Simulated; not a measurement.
We look at the energy change from cell B to cell A (net 1 O added, other atoms rearranged, in a slab cell). Reaction: cell B + 1/2 O2 (gas) → cell A. The sign is products less reactants.

Cell A: a slab of TiO2 (rutile, P4₂/mnm) cut along (110), 54 atoms, rectangular cell of 5.93 × 6.57 Å (38.9 Å²), symmetry P1 within 0.02 Å, 15.4 Å thick under 16 Å of vacuum, in-plane vectors held at the crystal's; planes from bottom to top: O2 | Ti4O4 | O2 × 2 | Ti4O4 | O2 × 2 | Ti4O4 | O2 × 2 | Ti4O4 | O2 | HO2 | C | HO, its two faces unlike (dipole correction applied); added, foreign or displaced atoms, above the top plane and within the planes: CHO bound through C to 2 O at 1.27 Å; H bound to 1 O at 0.98 Å; spin state with PBE: run without spin, k-point mesh 4×4×1.
```
CELL_PARAMETERS angstrom
      5.92735     0.00000     0.00000
      0.00000     6.56698     0.00000
      0.00000     0.00000    31.47937
ATOMIC_POSITIONS crystal
  Ti 0.99903 0.50072 0.30080
  Ti 0.24878 0.00075 0.28622
  O  0.99911 0.00192 0.33425
  O  0.24898 0.68903 0.28962
  O  0.99903 0.00072 0.25237
  O  0.24896 0.31303 0.28945
  Ti 0.99924 0.00982 0.39235
  Ti 0.24811 0.51354 0.40355
  O  0.99959 0.50162 0.43982
  O  0.24927 0.19632 0.39845
  O  0.99888 0.50041 0.35810
  O  0.24933 0.80299 0.39866
  Ti 0.99871 0.49990 0.51182
  Ti 0.24827 0.00087 0.50195
  O  0.99716 0.99931 0.54636
  O  0.25067 0.69363 0.50584
  O  0.00023 0.99987 0.46465
  O  0.24936 0.30625 0.50519
  Ti 0.00359 0.99041 0.60599
  Ti 0.26132 0.48358 0.61164
  O  0.00253 0.51355 0.65353
  O  0.24284 0.19640 0.60960
  O  0.99366 0.49493 0.56988
  O  0.25316 0.79942 0.60601
  Ti 0.49910 0.50072 0.30093
  Ti 0.74883 0.00075 0.28621
  O  0.49937 0.00194 0.33418
  O  0.74913 0.68902 0.28959
  O  0.49896 0.00071 0.25238
  O  0.74915 0.31304 0.28942
  Ti 0.49919 0.00952 0.39223
  Ti 0.75020 0.51355 0.40371
  O  0.49876 0.50103 0.44029
  O  0.74910 0.19626 0.39857
  O  0.49943 0.50031 0.35812
  O  0.74901 0.80295 0.39880
  Ti 0.49987 0.49999 0.50839
  Ti 0.74703 0.00108 0.50201
  O  0.50313 0.00354 0.54653
  O  0.74796 0.69361 0.50514
  O  0.49812 0.99957 0.46455
  O  0.74926 0.30630 0.50438
  Ti 0.50210 0.98244 0.60686
  Ti 0.73834 0.47992 0.61475
  O  0.49498 0.49844 0.64969
  O  0.75484 0.19151 0.61422
  O  0.50555 0.49321 0.56956
  O  0.74994 0.80448 0.61212
  O  0.06078 0.95969 0.67382
  O  0.44371 0.99262 0.67261
  C  0.25368 0.97659 0.69095
  O  0.25403 0.97391 0.73390
  H  0.41176 0.98568 0.74250
  H  0.00275 0.64015 0.67004
```

Cell B: a slab of TiO2 (rutile, P4₂/mnm) cut along (110), 53 atoms, rectangular cell of 5.93 × 6.57 Å (38.9 Å²), symmetry P1 within 0.02 Å, 14.9 Å thick under 16 Å of vacuum, in-plane vectors held at the crystal's; planes from bottom to top: O2 | Ti4O4 | O2 × 2 | Ti4O4 | O2 × 2 | Ti4O4 | O2 × 2 | Ti4O4 | O2 | HO2 | C | H, its two faces unlike (dipole correction applied); added, foreign or displaced atoms, above the top plane and within the planes: CH bound through C to 2 O at 1.26 Å; H bound to 1 O at 0.98 Å; spin state with PBE: run without spin, k-point mesh 4×4×1.
```xyz
53
Lattice="5.9273 0.0000 0.0000 0.0000 6.5670 0.0000 0.0000 0.0000 30.9232" Properties=species:S:1:pos:R:3 pbc="T T T"
Ti    -0.0028     3.2802     9.4654
Ti     1.4821    -0.0052     9.0093
O     -0.0054     0.0057    10.5204
O      1.4788     4.5195     9.1135
O     -0.0015    -0.0002     7.9435
O      1.4786     2.0508     9.1094
Ti    -0.0008     0.0557    12.3498
Ti     1.4728     3.3622    12.6987
O     -0.0009     3.2863    13.8411
O      1.4775     1.2835    12.5399
O     -0.0056     3.2806    11.2703
O      1.4771     5.2662    12.5481
Ti    -0.0086     3.2740    16.1104
Ti     1.4588    -0.0130    15.7936
O     -0.0143    -0.0103    17.1923
O      1.4874     4.5537    15.9176
O      0.0016    -0.0033    14.6215
O      1.4794     2.0105    15.9035
Ti     0.0292    -0.0555    19.0763
Ti     1.5529     3.1850    19.2503
O      0.0173     3.3603    20.5717
O      1.4401     1.2906    19.1770
O     -0.0384     3.2531    17.9373
O      1.5000     5.2474    19.0837
Ti     2.9613     3.2798     9.4704
Ti     4.4460    -0.0052     9.0088
O      2.9597     0.0059    10.5183
O      4.4435     4.5194     9.1125
O      2.9617    -0.0002     7.9435
O      4.4437     2.0509     9.1082
Ti     2.9627     0.0532    12.3463
Ti     4.4505     3.3618    12.7053
O      2.9572     3.2826    13.8579
O      4.4400     1.2834    12.5437
O      2.9608     3.2797    11.2709
O      4.4386     5.2659    12.5520
Ti     2.9618     3.2683    15.9914
Ti     4.4167    -0.0104    15.8074
O      2.9900     0.0181    17.2039
O      4.4342     4.5524    15.8935
O      2.9513    -0.0059    14.6210
O      4.4419     2.0108    15.8762
Ti     2.9826    -0.1115    19.1060
Ti     4.3745     3.1576    19.3448
O      2.9342     3.2709    20.4499
O      4.4721     1.2578    19.3285
O      2.9976     3.2415    17.9275
O      4.4455     5.2829    19.2779
O      0.3602    -0.2169    21.2071
O      2.6251    -0.0317    21.1829
C      1.5030    -0.1145    21.7571
H      1.5157    -0.1092    22.8642
H      5.9342     4.1810    21.1043
```

Reference: an isolated O2 molecule (triplet) in a box of 11 × 11 × 13 Å.

Computed with an electronic-structure code (plane waves, PAW), its PAW set soft_1, cutoff 420 eV, 500 eV for r2SCAN. The structures are at rest with PBE, within the held lattices; other levels are single points on them. HSE06 runs on coarser k-point meshes, mended by the PBE difference between the two meshes. Neutral cells; Fermi-Dirac smearing of at most 0.05 eV in the solids, energies taken to zero width. The lattices are those relaxed with PBE, so at other levels the solids can be strained, which adds to the spread. Larger cells are relaxed from a start prepared with the learned potential CHGNet, on a coarser mesh till forces fall under 0.03 eV/Å, which some starts already meet. A dispersion term (D3(BJ), or D4 for r2SCAN) was computed beside these levels and is taken off wherever the name lacks it. Space groups of crystals are read within 0.01 Å. No zero-point or thermal terms. No structure search was made; lower ones may exist. Values are for these cell sizes.

Question: Estimate the value that HSE06 returns for this input.

Answer: -2.52 eV, for cell B + 1/2 O2 (gas) → cell A.

Question: What do the other levels give, and how wide is the spread?

Answer: 
```tsv
Functional	value (eV)	less HSE06
PBE	-2.39	0.13
r2SCAN	-2.47	0.05
```

The levels shown span 0.13 eV, from HSE06 (-2.52) to PBE (-2.39).

The program is a first-principles code.
